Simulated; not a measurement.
zinc blende InP, (001) cell, strained to GaP +1.0% (held in plane at the lattice of GaP strained by +1 %): strain -6.66 and -6.66 % in plane, +6.78 % along the normal after relaxing.

```yaml
crystal:
  lattice:
    - [3.93283, 0.00000, 0.00000]
    - [0.00000, 3.93283, 0.00000]
    - [0.00000, 0.00000, 6.36321]
  atoms:
    - { symbol: In, position: [0.00000, 0.00000, 0.00000] }
    - { symbol: P, position: [0.50000, 0.00000, 0.25000] }
    - { symbol: In, position: [0.50000, 0.50000, 0.50000] }
    - { symbol: P, position: [0.00000, 0.50000, 0.75000] }
```

Methods: PBE (plane waves to 420 eV, PAW); r2SCAN (plane waves to 500 eV, PAW); PBE with spin-orbit coupling (plane waves to 420 eV, PAW); HSE06 (plane waves to 420 eV, PAW); HSE06 with spin-orbit coupling (plane waves to 420 eV, PAW). Geometries and values that name no level are of the first. Values not marked SOC have no spin–orbit coupling; PBE gaps are too small against experiment. Its k-point mesh 8×8×5, Fermi–Dirac width 0.01 eV. HSE06 ran on meshes of its own (5×5×3, 4×4×3); its edges and gaps are taken over the mesh and over extra points off it, mostly where PBE has its edges.

All levels ran on one geometry.

| level | mesh | gap (eV) | valence edge over the mean potential (eV) | conduction edge (eV) |
|---|---|---|---|---|
| PBE | 8×8×5 | 0.46 | 4.13 | 4.60 |
| r2SCAN | 8×8×5 | 0.91 | 3.97 | 4.88 |
| HSE06 | 5×5×3 | [?] | [?] | [?] |
| PBE+SOC | 8×8×5 | 0.44 | 4.16 | 4.60 |
| HSE06+SOC | 4×4×3 | [?] | [?] | [?] |

Q: Complete the blanks.

A: 
- HSE06, gap (eV): 1.24
- HSE06, valence edge over the mean potential (eV): 3.73
- HSE06, conduction edge (eV): 4.97
- HSE06+SOC, gap (eV): 1.22
- HSE06+SOC, valence edge over the mean potential (eV): 3.76
- HSE06+SOC, conduction edge (eV): 4.99
